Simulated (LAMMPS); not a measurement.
Consider BN (zinc blende), 1000 atoms, at 300 K and 0 GPa, heated as the crystal in molecular dynamics.

Computed with classical MD, pair style tersoff, file BNC.tersoff (LAMMPS).

Starting crystal:

```
BN
1.0
    3.61500     0.00000     0.00000
    0.00000     3.61500     0.00000
    0.00000     0.00000     3.61500
B N
4 4
Cartesian
  0.00000   0.00000   0.00000
  0.00000   1.80750   1.80750
  1.80750   0.00000   1.80750
  1.80750   1.80750   0.00000
  0.90375   0.90375   2.71125
  0.90375   2.71125   0.90375
  2.71125   0.90375   0.90375
  2.71125   2.71125   2.71125
```

### Question
Predict the first peak of g(r), B-N, the coordination number of N by B, the most common N-B-N angle.

### Answer
first peak of g(r), B-N: 1.51 Å, height 17.5; coordination number of N by B: 4.00 (counted to 2.06 Å); most common N-B-N angle: in the 3° bin centred on 109.5° (mean of all 109°).

Caution: the potential BNC.tersoff is fitted to single layers, not to bulk phases. Caution: with BNC.tersoff the 0 K volume of this crystal is well below the measured one, so the bonds come out too short. Caution: nuclei are classical, which matters for such light atoms.
